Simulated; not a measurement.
Consider InSb in the zinc blende structure (space group F-43m, No. 216; a = 6.635 Å).

Levels (PAW, earlier PAW set): PBE (420 eV, without spin-orbit coupling); r2SCAN (500 eV, no SOC).

The geometry is relaxed with PBE.

```
Property        Value
------------  -------
PBE pressure  0.0 GPa
```

Q: Predict the pressure from r2SCAN.

A: The pressure goes from zero to -1.4 GPa.

Single points use the geometry relaxed with PBE. Their cutoffs differ, which shifts pressures a little. Stability against distortions was not tested. All final runs are without spin polarisation.
